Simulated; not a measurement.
Start from CdI$_{2}$ in the CdI2 type structure (space group P-3m1, No. 164; a = 4.2422 Å, c = 6.8225 Å; layered, stacked along the Cartesian z axis). Axes: x lies along a and z along c of the hexagonal cell.

The values are results of PBE-D3(BJ), no spin-orbit coupling, not measurements.

The change: the cell is compressed by 2.00 % along x with no lateral relaxation, atoms relaxed at fixed cell.

Task: Predict the stress tensor and what it implies for the stiffness.

Result: Stress of the strained cell less that of the base (GPa, compression positive):
```
   0.92    0.00    0.00
   0.00    0.32   -0.04
   0.00   -0.04    0.19
```

Then −Δσ_ii/ε with ε = -0.0200 gives secant stiffness values (nonlinear terms included at this strain): C11 ≈ 46 GPa and C12 ≈ 16 GPa.

No phonon test of stability was made.
